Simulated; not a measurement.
A constructed model of the (100) surface of fcc Rh, a pseudomorphic layer of Pd in the host's stacking (bottom of the slab: a bare face, its two planes held)

Method: PBE (plane waves to 420 eV, PAW).

Slab: 7 atoms, 11.8 Å thick at the start; k 14x14x1, smearing 0.1 eV, dipole-corrected; 2 atoms held, the rest relaxed from a guessed start with the Pd layer 0.29 Å further out than where it ends, so the relaxation energy depends on that guess; symmetry of the start imposed; no spin, no spin-orbit, no U. It is one candidate, not shown to be the stable structure of the face.

The work function of the top face comes out as 4.95 eV, the energy released by relaxation is 0.16 eV and the cost comes out as very roughly 100 core-seconds.
